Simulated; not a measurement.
# Li2Se: uniaxial strain ε_zz = −1.00 %

The parent structure is Li$_{2}$Se in the anti-fluorite structure (space group Fm-3m, No. 225; a = 6.006 Å). Axes: x, y, z lie along the cube axes.

Now apply this change: uniaxial strain ε_zz = −1.00 %, all other strain components held at zero; the atoms relax in the strained cell.

Level of theory: plane-wave PAW DFT at the PBE level (unnamed code 420 eV), no spin-orbit coupling. k-mesh 10×10×10 (Γ-centred); smearing 0.05 eV (Fermi–Dirac).

The volume per atom drops by 0.18 Å³, from 18.06 Å³ to 17.88 Å³ and the space group changes from Fm-3m (No. 225) to I4/mmm (No. 139). The shortest interatomic distance drops by 0.009 Å to 2.592 Å and the energy rises by 0.4 meV/atom. The band gap shrinks by 0.05 eV to 2.93 eV and the gap character is indirect, Γ → M. The electron mass changes from 0.63 mₑ along k, 0.32 mₑ across (at X) to 0.61 mₑ along k, 0.32 mₑ across (at X) and the hole mass comes out as 0.36 mₑ along z, 0.81 mₑ across (at Γ). The valence-band top at Γ (three highest levels, from the VBM) changes from 0.00, 0.00, 0.00 eV to 0.00, -0.03, -0.03 eV and the stress (xx, yy, zz, yz, xz, xy; compression positive) amounts to (0.18, 0.18, 0.68, 0.00, 0.00, 0.00) GPa.

Masses are band curvatures over ±0.01 Å⁻¹ around the edge. Along k means along the line from Γ to the band edge. No phonon test of stability was made. k-point labels follow each cell's own Brillouin zone.
